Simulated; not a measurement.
SnO$_{2}$ under load (space group P4_2/mnm), PBE, rigid bands run with an electronic-structure code. Condition of this run: biaxial stress in the c plane of 2 GPa (compression positive) (the target of the relaxation). Band gap 1.08 eV, N_c = 2.05e18 cm⁻³ and N_v = 4.83e19 cm⁻³ at 300 K, conductivity masses along x (a = (4.74, 0.00, 0.00) Å; b = (0.00, 4.74, 0.00) Å; c = (0.00, 0.00, 3.23) Å) of 0.205 mₑ (electrons) and 1.45 mₑ (holes). Take k_BT = 0.02585 eV.

### Question
What thermal injection velocity √(2k_BT/πm) limits a ballistic channel along the direction named?

### Answer
1.19e7 cm/s for electrons and 4.47e6 cm/s for holes, a ratio of √(m_h/m_e) = 2.66, for dilute carriers.

### Question
A film of it is 5 nm thick, with its normal along the direction named. Estimate the confinement energies in an infinite well.

### Answer
ħ²π²/(2m t²) = 0.376 eV·nm²/(m/mₑ × t²) gives 73.4 meV for electrons and 10.4 meV for holes, so the gap would widen to about 1.16 eV. Finite barriers and nonparabolic bands lower this, and with several valleys or bands the heaviest mass along the normal sets the lowest level, not this average.

### Question
What built-in voltage has an abrupt junction with N_A = 1e16 and N_D = 1e17 cm⁻³, all dopants ionised?

### Answer
V_bi = E_g/e − (k_BT/e) ln(N_c N_v/(N_A N_D)) = 1.08 − 0.02585 × 11.50 = 0.78 V, for the computed gap.

Rigid bands with the computed gap; masses take one relaxation time for all states. Spin-orbit coupling is left out; where it splits the top of the valence band, N_v and the p-type Seebeck coefficient come out somewhat high without it. Geometry: cell and atoms relaxed with PBEsol.
